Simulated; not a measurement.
A stack in vacuum: GaSe (2×2) on hBN (3×3), twisted by 180.0° (layers strained to one cell).

Level of theory: PBE+D3(BJ) (plane waves to 420 eV, PAW). No spin–orbit coupling; PBE gaps are too small against experiment. Its k-point mesh 4×4×1, Fermi–Dirac width 0.01 eV. A dipole correction is on.

Q: Predict its spacing, binding, gap and band alignment.

A: 
| Property | Value |
|---|---|
| gap between facing atomic planes | 3.44 Å |
| step of the vacuum level across the stack (top less bottom) | +0.18 eV |
| in-plane strain of GaSe against the same sheet relaxed alone | -0.2 % |
| interaction energy of the frozen layers | -15.3 meV/Å² |
| interaction energy without the D3 term at this geometry | +3.0 meV/Å² |
| PBE gap over the mesh and listed points off it | 2.10 eV |
| valence and conduction edges under the vacuum level of the lower face | 5.65 and 3.55 eV |
| valence and conduction offsets, upper less lower, from the shift of the potential inside the sheets | +0.17 and -2.40 eV |
| pair of offsets from the separate layers' vacuum levels | -0.03 and -2.61 eV |
| alignment | type I (straddling) |
